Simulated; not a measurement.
Step 1 of the relaxation of Ru on the Zr site in tetragonal ZrO2, charge −1: positions (Å) and forces (eV/Å). Level of theory: PBE, PAW (plane waves to 420 eV). 2×2×2 shifted k-points, spin-polarised from a moment of 1 μB. The relaxation began from the geometry relaxed at the charge before, with small random moves.

```
96
Lattice="7.2421 7.2421 0.0000 -7.2421 7.2421 0.0000 0.0000 0.0000 10.5658" Properties=species:S:1:pos:R:3:forces:R:3 pbc="T T T"
Ru    -0.0875     0.0195     0.2167    0.7940   -0.1769    0.7193
Zr    -1.7999     1.8528     2.6192    0.3936   -0.5421   -0.0896
Zr     1.8430     1.8027     2.6150   -0.4097   -0.2460    0.0046
Zr    -0.0031     3.6379    -0.0790   -0.5055   -0.7093    0.9055
O     -0.0226     1.7728     1.0361    0.1446    2.8697   -0.3918
O      0.0179     1.7566     3.6261    0.0270    0.0432    0.2588
O     -1.7404     3.6332     1.6163   -0.2277    0.4976   -0.0215
O     -1.7851     3.5938     4.2599   -0.0042    0.0489    0.0786
O      1.8138     3.6004     1.6248    0.1398    0.3162   -0.0465
O      1.8194     3.5696     4.2742    0.0211    0.1331   -0.0071
O      0.0554     5.4392     1.0151    0.0275    0.0019    0.0783
O      0.0275     5.4076     3.6854    0.0535   -0.0091   -0.0744
Zr     0.0088    -0.0017     5.2133   -0.1865   -0.0313   -0.1417
Zr    -1.7696     1.8164     7.8961   -0.8700   -0.5830    0.0727
Zr     1.7115     1.7713     7.8740    0.1546    0.0946    0.2766
Zr     0.0201     3.6501     5.2861    0.1083   -0.0512   -0.0688
O     -0.0053     1.8143     6.2641    0.0172   -0.0840    0.0188
O     -0.0610     2.1263     8.8488    0.9609    0.2898    0.1073
O     -1.8503     3.6415     6.9081    0.0454    0.1481   -0.1358
O     -1.9017     3.7409     9.5582   -0.0442    0.0843   -0.0593
O      1.8148     3.6375     6.9077   -0.0081    0.0000    0.1161
O      1.8502     3.7473     9.5697    0.1080    0.0047   -0.2210
O     -0.0020     5.4380     6.3196   -0.0281    0.0396   -0.0175
O     -0.0369     5.4316     8.9447    0.0782    0.0789   -0.1482
Zr    -3.6526     3.6412     0.0607   -0.1725    0.0655    0.0489
Zr    -5.4138     5.4697     2.6577    0.0246   -0.0891   -0.7615
Zr    -1.7646     5.4423     2.6412   -0.2437   -0.0297   -0.1020
Zr    -3.8305     7.2404    -0.1207   -0.4262    0.0215    0.4729
O     -3.6260     5.4716     1.0328    0.0990   -0.1168   -0.0435
O     -3.5769     5.4298     3.6631   -0.0045    0.0335    0.0249
O     -5.4510     7.2740     1.5414    0.1682   -0.4318    0.3764
O     -5.3841     7.2453     4.2192   -0.0264   -0.0729    0.1010
O     -1.6914     7.2439     1.6744    0.1006    0.0130    0.0272
O     -1.7742     7.2407     4.2890   -0.0812    0.0353    0.0945
O     -3.6225     9.0139     1.0298    0.1623    0.2882   -0.0413
O     -3.5756     9.0621     3.6587    0.0371    0.0166    0.0429
Zr    -3.6025     3.6104     5.2820   -0.0440   -0.1301   -0.1170
Zr    -5.4839     5.4097     7.8817   -1.1412    0.1323    0.5550
Zr    -1.8832     5.4313     7.9587    0.1412   -0.0061    0.0971
Zr    -3.5931     7.2406     5.2960    0.0566    0.0179   -0.1562
O     -3.6345     5.4297     6.3089   -0.0493    0.0272    0.0190
O     -3.7367     5.5456     8.9475    0.2999   -0.1374   -0.1089
O     -5.4735     7.2357     6.8626    0.0522   -0.1252   -0.1933
O     -5.6672     7.2336     9.5179   -0.1271    0.1638   -0.4609
O     -1.8465     7.2416     6.9328   -0.0040   -0.0638   -0.0489
O     -1.8757     7.2430     9.5798    0.1753    0.0160   -0.0659
O     -3.6332     9.0496     6.3064   -0.0285   -0.0586   -0.0544
O     -3.7455     8.9350     8.9464    0.1239    0.1539   -0.2431
Zr     3.5867     3.6035     0.0597    0.1364   -0.1444   -0.0402
Zr     1.8159     5.4351     2.6202    0.0779    0.0916   -0.0331
Zr     5.4294     5.3892     2.6237    0.4679    0.9737   -0.2428
Zr     3.7048     7.2482    -0.0478    0.5229    0.1152   -0.2484
O      3.6557     5.4203     1.0239    0.0589   -0.1105    0.0638
O      3.6232     5.4063     3.6600   -0.1640   -0.0904   -0.0345
O      1.8886     7.2451     1.6377   -0.0898   -0.1157    0.0734
O      1.8172     7.2340     4.2678   -0.0415   -0.0045    0.0292
O      5.4668     7.2665     1.5979   -0.4084   -0.4594   -0.0622
O      5.4133     7.2364     4.2291   -0.0180   -0.0457    0.2929
O      3.6606     9.0687     1.0272   -0.0583    0.0772   -0.0419
O      3.6220     9.0756     3.6549   -0.1666    0.0436    0.0785
Zr     3.6431     3.6223     5.2789   -0.1823   -0.1731    0.0223
Zr     1.8138     5.4392     7.9615   -0.0439    0.0271    0.0960
Zr     5.4234     5.4297     7.8533    0.6992    0.3233    0.8708
Zr     3.6265     7.2333     5.2845    0.2299    0.3262   -0.1370
O      3.6377     5.4327     6.2961   -0.0827   -0.0328    0.0072
O      3.6741     5.5622     8.9378   -0.3096   -0.0680   -0.0533
O      1.8070     7.2400     6.9121    0.0207   -0.1137   -0.0068
O      1.7895     7.2436     9.5750    0.0216   -0.0475   -0.0256
O      5.4574     7.2386     6.8840   -0.0259    0.1632   -0.3670
O      5.6464     7.2352     9.5290   -1.2916    0.1458   -0.3006
O      3.6334     9.0468     6.3032   -0.0818   -0.0630   -0.1653
O      3.6726     8.9114     8.9435   -0.0415    0.0610   -0.1298
Zr    -0.0583     7.2422     0.0062    0.1052    0.0104   -0.0846
Zr    -1.7704     9.0439     2.6476   -0.1020   -0.2487   -0.0622
Zr     1.8189     9.0479     2.6174    0.2335    0.2677   -0.0625
Zr    -0.0632    10.8302    -0.0473    0.5019    1.3721    0.0641
O      0.0486     9.0489     1.0218   -0.0551   -0.2560    0.0890
O      0.0283     9.0775     3.6751   -0.0366   -0.0155    0.1209
O     -1.7468    10.8514     1.6216   -0.1650   -0.3269   -0.0940
O     -1.7852    10.8926     4.2670    0.0533    0.0189   -0.1215
O      1.8042    10.8837     1.6291    0.1295   -0.0034    0.1734
O      1.8215    10.9097     4.2615   -0.0870   -0.0052    0.1948
O     -0.0203    12.7311     0.9644   -0.0343   -2.7885    0.2485
O      0.0180    12.7322     3.6255   -0.2019   -0.0629    0.0999
Zr     0.0285     7.2419     5.3110    0.0281   -0.0758    0.0209
Zr    -1.8766     9.0407     7.9617   -0.0670    0.0837    0.1070
Zr     1.8074     9.0315     7.9653    0.2379    0.0820    0.2566
Zr     0.0191    10.8281     5.2912    0.2141    0.0905    0.0122
O     -0.0066     9.0376     6.3262   -0.0128    0.0339   -0.0666
O     -0.0304     9.0499     8.9478   -0.1619   -0.1269   -0.0842
O     -1.8433    10.8384     6.8999   -0.0473   -0.2614   -0.1624
O     -1.9096    10.7443     9.5552   -0.3074   -0.2492    0.0151
O      1.8112    10.8316     6.9024    0.0447   -0.0846   -0.0798
O      1.8512    10.7401     9.5572    0.0391    0.0260   -0.0408
O     -0.0002    12.6633     6.2608    0.0137    0.0414   -0.2109
O     -0.0617    12.3654     8.8635    0.5652   -0.3417   -0.6549
```

The cell's energy here lies 0.85 eV above the relaxed end, reached after 7 steps.
